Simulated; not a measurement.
Start of a relaxation of beta tin (1 0 1) on rutile TiO2 (1 1 0) (film strained to the substrate, started from cuts of the bulks and a machine-learned relaxation; slabs Ti12O28 and Sn16, which can lie off the formulas), prepared with a machine-learned potential:

```yaml
crystal:
  lattice:
    - [6.56689, 0.00000, 0.02018]
    - [0.00000, 5.92763, 0.01119]
    - [-0.47375, -0.69489, 23.37054]
  atoms:
    - { symbol: Ti, position: [0.46720, 0.53660, 0.11936] }
    - { symbol: Ti, position: [0.46515, 0.03623, 0.11951] }
    - { symbol: Ti, position: [0.96670, 0.27617, 0.12103] }
    - { symbol: Ti, position: [0.96847, 0.77589, 0.12120] }
    - { symbol: O, position: [0.46025, 0.53852, 0.03741] }
    - { symbol: O, position: [0.45488, 0.03887, 0.03763] }
    - { symbol: O, position: [0.65972, 0.28804, 0.12271] }
    - { symbol: O, position: [0.65924, 0.78906, 0.12227] }
    - { symbol: O, position: [0.26524, 0.28906, 0.12260] }
    - { symbol: O, position: [0.26500, 0.78822, 0.12226] }
    - { symbol: O, position: [0.95839, 0.52711, 0.06578] }
    - { symbol: O, position: [0.95858, 0.02794, 0.06592] }
    - { symbol: Ti, position: [0.96987, 0.54272, 0.26118] }
    - { symbol: Ti, position: [0.97063, 0.04517, 0.26068] }
    - { symbol: Ti, position: [0.47115, 0.29167, 0.26194] }
    - { symbol: Ti, position: [0.47078, 0.79205, 0.26178] }
    - { symbol: O, position: [0.96578, 0.54322, 0.17748] }
    - { symbol: O, position: [0.96637, 0.04118, 0.17740] }
    - { symbol: O, position: [0.16747, 0.30025, 0.26310] }
    - { symbol: O, position: [0.16700, 0.80075, 0.26534] }
    - { symbol: O, position: [0.77421, 0.29972, 0.26201] }
    - { symbol: O, position: [0.77531, 0.80041, 0.26439] }
    - { symbol: O, position: [0.46767, 0.54591, 0.20903] }
    - { symbol: O, position: [0.46700, 0.04116, 0.20911] }
    - { symbol: Ti, position: [0.47072, 0.56833, 0.40233] }
    - { symbol: Ti, position: [0.47055, 0.05886, 0.40250] }
    - { symbol: Ti, position: [0.98691, 0.31209, 0.40952] }
    - { symbol: Ti, position: [0.96364, 0.81193, 0.39523] }
    - { symbol: O, position: [0.47655, 0.55378, 0.32042] }
    - { symbol: O, position: [0.47692, 0.06295, 0.32074] }
    - { symbol: O, position: [0.67217, 0.31661, 0.41595] }
    - { symbol: O, position: [0.67111, 0.81469, 0.40479] }
    - { symbol: O, position: [0.27971, 0.31514, 0.40561] }
    - { symbol: O, position: [0.27775, 0.81468, 0.40278] }
    - { symbol: O, position: [0.96869, 0.54714, 0.34927] }
    - { symbol: O, position: [0.96863, 0.06908, 0.34953] }
    - { symbol: O, position: [0.98368, 0.58363, 0.46007] }
    - { symbol: O, position: [0.98468, 0.05566, 0.46038] }
    - { symbol: O, position: [0.46408, 0.58391, 0.49226] }
    - { symbol: O, position: [0.46736, 0.06565, 0.49221] }
    - { symbol: Sn, position: [0.52009, 0.83261, 0.55910] }
    - { symbol: Sn, position: [0.06756, 0.30391, 0.60868] }
    - { symbol: Sn, position: [0.08168, 0.82254, 0.52595] }
    - { symbol: Sn, position: [0.66481, 0.32906, 0.51987] }
    - { symbol: Sn, position: [0.35658, 0.92141, 0.71383] }
    - { symbol: Sn, position: [0.85086, 0.44452, 0.71637] }
    - { symbol: Sn, position: [0.89919, 0.93106, 0.68496] }
    - { symbol: Sn, position: [0.40686, 0.41903, 0.68656] }
    - { symbol: Sn, position: [0.14631, 0.92175, 0.83609] }
    - { symbol: Sn, position: [0.66386, 0.41944, 0.84593] }
    - { symbol: Sn, position: [0.67920, 0.92083, 0.81997] }
    - { symbol: Sn, position: [0.18887, 0.41962, 0.81865] }
    - { symbol: Sn, position: [0.93127, 0.95343, 0.97405] }
    - { symbol: Sn, position: [0.37898, 0.29311, 0.97292] }
    - { symbol: Sn, position: [0.46128, 0.79437, 0.96927] }
    - { symbol: Sn, position: [0.91811, 0.46163, 0.97364] }
```

All values below come from PBE (plane waves to 420 eV, PAW). Spin–orbit coupling is left out; the runs are not spin-polarised. Its k-point mesh 4×5×1, Fermi–Dirac width 0.05 eV.

Held fixed: cell quantities a, b, gamma; free forces relaxed under 0.04 eV/Å.

Q: What does it relax into, and how much energy is released?

A: The energy falls by 1.663 eV, and the end has space group P1.

```yaml
crystal:
  lattice:
    - [6.56647, -0.00037, 0.07736]
    - [-0.00041, 5.92727, 0.06652]
    - [-0.26774, -0.47518, 22.57582]
  atoms:
    - { symbol: Ti, position: [0.46881, 0.51713, 0.11537] }
    - { symbol: Ti, position: [0.46713, 0.01779, 0.11509] }
    - { symbol: Ti, position: [0.96882, 0.27236, 0.11582] }
    - { symbol: Ti, position: [0.97238, 0.77055, 0.11652] }
    - { symbol: O, position: [0.45990, 0.50654, 0.03055] }
    - { symbol: O, position: [0.46621, 0.00850, 0.02925] }
    - { symbol: O, position: [0.65753, 0.27031, 0.11869] }
    - { symbol: O, position: [0.65647, 0.76961, 0.11683] }
    - { symbol: O, position: [0.26557, 0.26890, 0.11678] }
    - { symbol: O, position: [0.26471, 0.77197, 0.11771] }
    - { symbol: O, position: [0.96294, 0.52273, 0.05962] }
    - { symbol: O, position: [0.95975, 0.02386, 0.06015] }
    - { symbol: Ti, position: [0.96167, 0.51566, 0.26097] }
    - { symbol: Ti, position: [0.96122, 0.01662, 0.25962] }
    - { symbol: Ti, position: [0.46236, 0.26471, 0.26417] }
    - { symbol: Ti, position: [0.46227, 0.76555, 0.26094] }
    - { symbol: O, position: [0.96213, 0.52619, 0.17415] }
    - { symbol: O, position: [0.96215, 0.02452, 0.17426] }
    - { symbol: O, position: [0.15469, 0.27753, 0.26323] }
    - { symbol: O, position: [0.15481, 0.77791, 0.26466] }
    - { symbol: O, position: [0.76609, 0.27795, 0.26252] }
    - { symbol: O, position: [0.76593, 0.77784, 0.26368] }
    - { symbol: O, position: [0.45962, 0.52740, 0.20694] }
    - { symbol: O, position: [0.46063, 0.02311, 0.20724] }
    - { symbol: Ti, position: [0.44605, 0.53819, 0.40800] }
    - { symbol: Ti, position: [0.45122, 0.02833, 0.40954] }
    - { symbol: Ti, position: [0.96695, 0.25793, 0.40873] }
    - { symbol: Ti, position: [0.94156, 0.76206, 0.40571] }
    - { symbol: O, position: [0.46103, 0.52781, 0.32095] }
    - { symbol: O, position: [0.46151, 0.03683, 0.32137] }
    - { symbol: O, position: [0.65749, 0.28794, 0.41845] }
    - { symbol: O, position: [0.64978, 0.78550, 0.40605] }
    - { symbol: O, position: [0.26029, 0.28481, 0.40879] }
    - { symbol: O, position: [0.25974, 0.78612, 0.40946] }
    - { symbol: O, position: [0.95585, 0.52257, 0.35296] }
    - { symbol: O, position: [0.95607, 0.03522, 0.35276] }
    - { symbol: O, position: [0.94890, 0.56035, 0.46995] }
    - { symbol: O, position: [0.95322, 0.03277, 0.46880] }
    - { symbol: O, position: [0.45862, 0.54366, 0.49527] }
    - { symbol: O, position: [0.46340, 0.03974, 0.49560] }
    - { symbol: Sn, position: [0.42811, 0.79282, 0.56164] }
    - { symbol: Sn, position: [0.15593, 0.28631, 0.61245] }
    - { symbol: Sn, position: [0.95278, 0.79777, 0.54770] }
    - { symbol: Sn, position: [0.67260, 0.29718, 0.52184] }
    - { symbol: Sn, position: [0.37200, 0.02074, 0.71188] }
    - { symbol: Sn, position: [0.00793, 0.60105, 0.70941] }
    - { symbol: Sn, position: [0.85554, 0.08438, 0.70904] }
    - { symbol: Sn, position: [0.51307, 0.52702, 0.69320] }
    - { symbol: Sn, position: [0.10601, 0.03458, 0.82754] }
    - { symbol: Sn, position: [0.78722, 0.52112, 0.82660] }
    - { symbol: Sn, position: [0.59835, 0.03712, 0.83765] }
    - { symbol: Sn, position: [0.29936, 0.53301, 0.82135] }
    - { symbol: Sn, position: [0.92821, 0.06095, 0.96339] }
    - { symbol: Sn, position: [0.38988, 0.25098, 0.96367] }
    - { symbol: Sn, position: [0.52557, 0.74730, 0.96441] }
    - { symbol: Sn, position: [0.99265, 0.56099, 0.96158] }
```
